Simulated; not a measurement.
A user runs the unnamed code on HfC (Fm-3m, 2 atoms in the cell) and asks whether the run is sound. The aim is a self-consistent single point with DFT, revPBE, plane waves, PAW files made with PBE.

Input:

Unnamed-code input:
```yaml
crystal:
  lattice:
    - [0.00000000, 1.20030500, 1.20030500]
    - [1.20030500, 0.00000000, 1.20030500]
    - [1.20030500, 1.20030500, 0.00000000]
  atoms:
    - { symbol: Hf, position: [0.00000000, 0.00000000, 0.00000000] }
    - { symbol: C, position: [0.50000000, 0.50000000, 0.50000000] }
basis:
  ecutwfc: 420.0 eV
kpoints:
  mp_grid: { grid: [10, 10, 10] }
hamiltonian:
  xc: revpbe
  pseudopotentials: { paw: { folder: ./paw }, kind: paw }
scf:
  occupations: { method: fermi_dirac, width: 0.1 eV }
output:
  forces: true
  eigenvalues: true
  stress: true
```

Output (repeated stretches shortened):

```
Pseudopotentials: kind: paw
Pseudopotential: Hf, paw, valence charge 26
Pseudopotential: C, paw, valence charge 4
Crystal: 2 atoms, lattice volume = 3.459 Å³
Basis set: ecut = 420 eV, 65 PW (Γ), exchange–correlation on 24×24×24 points (8 copies of the dense FFT grid, shifted against one another)
Bands: 19, of which v1, the nominal top of the filled ones, is band 15 counted from 1 (14 counted from 0)
Symmetry: 48 space group operations
Space group: Fm-3m (ITA 225), of the structure as read, at distance tolerance 1.5e-5 Å
k-points: 47 of 1000
PAW frozen core: Hf, regenerated for the run's functional, and the local potential with it
PAW frozen core: C, regenerated for the run's functional, and the local potential with it
Initial density: superposition of atomic densities (chi_scale 0.1, normalization cell, long waves kept (reshape's long-wave potential 0.00 eV rms))
Initial wavefunctions: pseudopotential atomic-orbital guess
Eigensolver: davidson
Functional: x = revpbe(κ = 1.245, μ = 0.2195149727645171), c = pbe(β = 0.06672455060314922)
SCF iter   1: F=—  HF=-15698.250490 eV  |F-HF|=—  |Δ(HF+E_count)|=         —  Δρ=5.63e-1  dr2=3.07e0  ethr=3.10e-3  ⟨swp⟩=1.0  Hψ=3154  notcnv=0
all-band conjugate gradients solve this SCF's bands
preconditioner: auto → none
SCF iter   2: F=—  HF=-15706.982822 eV  |F-HF|=—  |Δ(HF+E_count)|=    8.73e0  Δρ=2.47e-1  dr2=5.79e-1  ethr=3.10e-3  ⟨swp⟩=9.8  Hψ=5815  notcnv=0  defer=14
   [... lines left out ...]
SCF iter   6: F=—  HF=-15716.941413 eV  |F-HF|=—  |Δ(HF+E_count)|=   8.89e-5  Δρ=1.91e-3  dr2=5.08e-5  ethr=5.81e-7  ⟨swp⟩=7.6  Hψ=4465  notcnv=0  defer=8
SCF iter   7: F=—  HF=-15716.941388 eV  |F-HF|=—  |Δ(HF+E_count)|=   2.55e-5  Δρ=1.23e-4  dr2=1.91e-7  ethr=1.69e-7  ⟨swp⟩=4.0  Hψ=2258  notcnv=0  defer=8
SCF iter   8: F=-15716.941389 eV  HF=-15716.941390 eV  |F-HF|=2.26e-8  |Δ(HF+E_count)|=   1.89e-6  Δρ=4.71e-5  dr2=1.87e-8  ethr=3.33e-10  ⟨swp⟩=32.0  Hψ=15203  notcnv=0
SCF 1 converged in 8 iterations: F = -15716.941389 eV  dr2 = 1.87e-8
Free energy (F): -15716.941389 eV
Internal energy: -15716.932790 eV  (E = F + TS)
E sigma→0 (E₀):  -15716.937090 eV
Entropy (-TS):   -0.008599 eV (-4.299 meV/atom)
Fermi energy:    142.207595 eV
--- Forces (eV/Å), atoms counted from 1 ---
  atom   1  Hf    -0.00000000     0.00000000     0.00000000
  atom   2  C      0.00000000    -0.00000000    -0.00000000
--- Stress (GPa, compression-positive) ---
    23296.219793      -0.000000       0.000000
        0.000000   23296.219793       0.000000
        0.000000       0.000000   23296.219793
  P = ⅓ Tr σ = 23296.2198 GPa (232962.198 kbar)
  The stress holds the Pulay correction. Without it, at fixed plane waves, as pw.x and ABINIT print it: P = 22685.5098 GPa
```

Is this run sound? If not, what is wrong?

The run is not sound. The fault is this: lattice multiplied by the bohr radius once too often. Bohr and ångström differ by a factor of 1.89; the cell that the program reads is then far too large or far too small. To fix it, give the lengths in the unit that the key or card expects. The run converged in 8 iterations without an error; against the sound input the free energy rises by 134 eV/atom and the pressure goes from 23.64 to 23300 GPa.

An input that runs soundly differs in these lines (not the only fix; some lines may just follow from the change or write a value another way):
```diff
-    - [0.00000000, 1.20030500, 1.20030500]
-    - [1.20030500, 0.00000000, 1.20030500]
-    - [1.20030500, 1.20030500, 0.00000000]
+    - [0.00000000, 2.26824800, 2.26824800]
+    - [2.26824800, 0.00000000, 2.26824800]
+    - [2.26824800, 2.26824800, 0.00000000]
```

With that input, the run converged in 8 iterations: free energy E − TS (on the zero of these files) -15984.6098 eV; Fermi level (on the code's own zero) 20.23 eV; pressure 23.64 GPa (DFT, revPBE, plane waves, PAW files made with PBE).

On the sound input: the starting cell comes from a database of computed structures (which also holds hypothetical and non-ambient phases and stackings), without a prior relaxation at this level. Its lattice was rescaled by a random factor within 2.5 % of one. Spin-orbit coupling is off. With a pressure of about 24 GPa the cell is away from its equilibrium volume at this level. The unnamed code's pressure includes its estimate of the finite-basis (Pulay) stress.
